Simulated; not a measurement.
## hypothetical P6_3mc GeSe with two functionals

Base system: GeSe in the wurtzite structure (space group P6_3mc, No. 186; a = 4.790 Å, c = 5.862 Å; a hypothetical phase, not in the database extracts checked).

(Cell as relaxed with PBE. The start was wurtzite; relaxation kept the space group but flattened the Ge–Se layers, so c/a is far below that of ordinary wurtzite.)

Levels (PAW, earlier PAW set): PBE (420 eV, no spin-orbit coupling); PBEsol (420 eV, no spin-orbit coupling).

Each level relaxes its own structure.

```tsv
quantity	PBE	PBEsol
volume per atom	29.12 Å³	(withheld)
lattice parameter a	9.052 bohr	(withheld)
lattice parameter c	11.079 bohr	(withheld)
band gap	0.92 eV	(withheld)
gap character	indirect, M–K (60 % along) → K–Γ (73 % along)	(withheld)
```

Task: What does PBEsol give?

Result: 
- volume per atom, PBEsol: 27.31 Å³
- lattice parameter a, PBEsol: 8.901 bohr
- lattice parameter c, PBEsol: 10.743 bohr
- band gap, PBEsol: 0.54 eV
- gap character, PBEsol: indirect, H → K–Γ (73 % along)

PBE's volume per atom lies 1.816 Å³ above PBEsol's (6.7 %); PBE's lattice parameter a lies 0.151 bohr above PBEsol's (1.7 %); PBE's lattice parameter c lies 0.336 bohr above PBEsol's (3.1 %); PBE's band gap lies 0.38 eV above PBEsol's; both gaps are indirect with the conduction-band minimum at the same place, but the valence-band maximum lies on M–K with PBE and at H with PBEsol. With PBE, H lies only about 2 meV below the maximum, so this difference is slight. Neither level is exact; PBEsol is the comparison here, not a measurement.

Whether these cells are dynamically stable was not tested.
